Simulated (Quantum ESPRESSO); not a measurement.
Worked example: zone-centre phonon calculation of NaCl (Fm-3m, 2 atoms in the cell) in Quantum ESPRESSO.

Method: PBE, PseudoDojo stringent norm-conserving (PBE) pseudopotentials (plane waves; Quantum ESPRESSO 7.5).

```xyz
2
Lattice="0.0000 2.8285 2.8285 2.8285 0.0000 2.8285 2.8285 2.8285 0.0000" Properties=species:S:1:pos:R:3 pbc="T T T"
Na     0.0000     0.0000     0.0000
Cl     2.8285     2.8285     2.8285
```

Reference input (self-consistent single point, DFT, PBE, plane waves, PseudoDojo stringent norm-conserving (PBE) pseudopotentials): ecutwfc = 90 Ry; occupations = smearing; smearing = fd; degauss = 0.000734986 Ry; potentials = {Na: Na.upf, Cl: Cl.upf}; K_POINTS = automatic 8 8 8 0 0 0; conv_thr = 1e-10 Ry. This run's input differs from it in these lines:

```diff
@@ -13,8 +13,7 @@
   ecutwfc = 90
-  occupations = 'smearing'
-  smearing = 'fd'
-  degauss = 0.000734986
+  occupations = 'fixed'
+  nbnd = 10
 /
 &electrons
-  conv_thr = 1e-10
+  conv_thr = 7.3e-05
 /
```

Step 2 (ph.x):

```fortran
phonons at the zone centre
&inputph
  prefix = 'pwscf'
  outdir = './out'
  tr2_ph = 1.0d-14
  fildyn = 'dyn.G'
  epsil = .true.
/
0.0 0.0 0.0
```

Step 3 (dynmat.x):

```fortran
&input
  fildyn = 'dyn.G'
  asr = 'crystal'
/
```

Output (repeated stretches shortened):

Output of step 1:

```
     Self-consistent Calculation

     iteration #  1     ecut=    90.00 Ry     beta= 0.70

     Threshold (ethr) on eigenvalues was too large:
     Diagonalizing with lowered threshold

     total energy              =    -124.47747770 Ry
     estimated scf accuracy    <       0.05056305 Ry

     iteration #  2     ecut=    90.00 Ry     beta= 0.70

     total energy              =    -124.49083872 Ry
     estimated scf accuracy    <       0.01041181 Ry

     iteration #  3     ecut=    90.00 Ry     beta= 0.70

     total energy              =    -124.49290111 Ry
     estimated scf accuracy    <       0.00022415 Ry

     iteration #  4     ecut=    90.00 Ry     beta= 0.70
     End of self-consistent calculation

     highest occupied, lowest unoccupied level (ev):     0.9827    6.0572

!    total energy              =    -124.49293215 Ry
     estimated scf accuracy    <       0.00000718 Ry

     convergence has been achieved in   4 iterations

     Forces acting on atoms (cartesian axes, Ry/au):

     atom    1 type  1   force =    -0.00000000    0.00000000    0.00000000
     atom    2 type  2   force =     0.00000000    0.00000000   -0.00000000

     Total force =     0.000000     Total SCF correction =     0.000000

          total   stress  (Ry/bohr**3)                   (kbar)     P=        6.53
   0.00004442  -0.00000000  -0.00000000            6.53       -0.00       -0.00
  -0.00000000   0.00004442  -0.00000000           -0.00        6.53       -0.00
  -0.00000000  -0.00000000   0.00004442           -0.00       -0.00        6.53

   JOB DONE.
```

Output of step 2:

```
     Reading xml data from directory:

     ./out/pwscf.save/

     G-vector sticks info
     --------------------
     sticks:   dense  smooth     PW     G-vecs:    dense   smooth      PW
     Sum        1417    1417    421                35149    35149    5577

     Reading collected, re-writing distributed wavefunctions in ./out/

     Number and degeneracy of irreps per q-point
       N         xq(1)         xq(2)         xq(3)   N irreps
       1   0.000000000   0.000000000   0.000000000       2
        3   3

     Calculation of q =    0.0000000   0.0000000   0.0000000

     phonons at the zone centre

     bravais-lattice index     =            0
     lattice parameter (alat)  =       7.5590  a.u.
     unit-cell volume          =     305.4054 (a.u.)^3
   [... lines left out ...]

     ./Cl.upf
     Pseudo is Norm-conserving + core correction, Zval =  7.0
     Using radial grid of 1028 points,  6 beta functions with:

     Mode symmetry, O_h (m-3m)  point group:

     Electric field:
     Dielectric constant
     Born effective charges as d Force / d E

     Atomic displacements:
     There are    2 irreducible representations

     Representation     1      3 modes -  To be done

     Representation     2      3 modes -  To be done

     Alpha used in Ewald sum =   2.8000
     Electric Fields Calculation

      iter #   1   av.it.:   6.1
      thresh= 1.000E-02 alpha_mix =  0.700 |ddv_scf|^2 =  1.173E-07

      iter #   2   av.it.:  12.1
      thresh= 3.425E-05 alpha_mix =  0.700 |ddv_scf|^2 =  1.830E-08

   [... 3 blocks of this kind left out ...]

      iter #   6   av.it.:  12.0
      thresh= 1.111E-08 alpha_mix =  0.700 |ddv_scf|^2 =  5.687E-16

     End of electric fields calculation
          Dielectric constant in cartesian axis

          (       2.498405410      -0.000000000      -0.000000000 )
          (       0.000000000       2.498405410      -0.000000000 )
          (       0.000000000      -0.000000000       2.498405410 )

          Effective charges (d Force / dE) in cartesian axis without acoustic sum rule applied (asr)

           atom    1  Na    Mean Z*:        1.09903
      Ex  (        1.09903        0.00000        0.00000 )
      Ey  (        0.00000        1.09903       -0.00000 )
      Ez  (        0.00000       -0.00000        1.09903 )
           atom    2  Cl    Mean Z*:       -1.08857
      Ex  (       -1.08857        0.00000        0.00000 )
      Ey  (        0.00000       -1.08857       -0.00000 )
      Ez  (        0.00000        0.00000       -1.08857 )

          Effective charges Sum: Mean:        0.01046
   [... lines left out ...]
     freq (    3) =      -2.338362 [THz] =     -77.999372 [cm-1]
     freq (    4) =       4.488043 [THz] =     149.704995 [cm-1]
     freq (    5) =       4.488043 [THz] =     149.704995 [cm-1]
     freq (    6) =       4.488043 [THz] =     149.704995 [cm-1]
 **************************************************************************

     Mode symmetry, O_h (m-3m)  point group:

     freq (   1-   3) =        -78.0  [cm-1]   --> T_1u G_15  G_4- I
     freq (   4-   6) =        149.7  [cm-1]   --> T_1u G_15  G_4- I
   JOB DONE.
```

Output of step 3:

```
     diagonalizing the dynamical matrix ...

 q =      0.00000000     0.00000000     0.00000000
 **************************************************************************
     freq (    1) =       0.000000 [THz] =       0.000002 [cm-1]
 (  0.000000   0.000000    -0.707107   0.000000     0.000000   0.000000   )
 (  0.000000   0.000000    -0.707107   0.000000     0.000000   0.000000   )
     freq (    2) =       0.000000 [THz] =       0.000002 [cm-1]
 ( -0.707107   0.000000     0.000000   0.000000     0.000000   0.000000   )
 ( -0.707107   0.000000     0.000000   0.000000     0.000000   0.000000   )
     freq (    3) =       0.000000 [THz] =       0.000002 [cm-1]
 (  0.000000   0.000000     0.000000   0.000000    -0.707107   0.000000   )
 (  0.000000   0.000000     0.000000   0.000000    -0.707107   0.000000   )
     freq (    4) =       4.538144 [THz] =     151.376177 [cm-1]
 (  0.000000   0.000000     0.839013   0.000000     0.000000   0.000000   )
 (  0.000000   0.000000    -0.544111   0.000000     0.000000   0.000000   )
     freq (    5) =       4.538144 [THz] =     151.376177 [cm-1]
 (  0.000000   0.000000     0.000000   0.000000    -0.839013   0.000000   )

     Polarizability (A^3 units)
     multiply by 0.666903 for Clausius-Mossotti correction
         5.396344    0.000000    0.000000
        -0.000000    5.396344   -0.000000
        -0.000000   -0.000000    5.396344

     IR activities are in (D/A)^2/amu units

# mode   [cm-1]    [THz]      IR
    1      0.00    0.0000    0.0000
    2      0.00    0.0000    0.0000
    3      0.00    0.0000    0.0000
    4    151.38    4.5381    1.9792
    5    151.38    4.5381    1.9792
    6    151.38    4.5381    1.9792

   JOB DONE.
```

The run met its threshold in 4 iterations, but 7.3e-05 Ry is very loose for phonons and stress: the pressure is 0.65 GPa here against 0.53 GPa in the reference run at 1e-10 Ry. The frequencies may be off too. The three zeros below are imposed by the acoustic sum rule and are no sign of convergence; without it these modes lie at -78 cm⁻¹.

Summary of the result:
- Free energy E − TS = -1693.8126 eV
- Top of the valence band (on the code's own zero) = 0.98 eV
- Gap on the k-point mesh = 5.07 eV
- Pressure = 0.65 GPa
- Zone-centre frequencies (cm⁻¹; negative means imaginary) = 0, 0, 0, 151, 151, 151
- ε∞ at this k-point mesh, which may be far from converged in small-gap cells (xx, yy, zz) = 2.50, 2.50, 2.50
- Born charges at this mesh (mean of the diagonal, e) = Na 1.09, Cl -1.09

The starting cell has typed, rounded lattice constants, without a prior relaxation at this level. Its lattice was rescaled by up to half a per cent. The frequencies listed for the zone centre hold no LO-TO term.
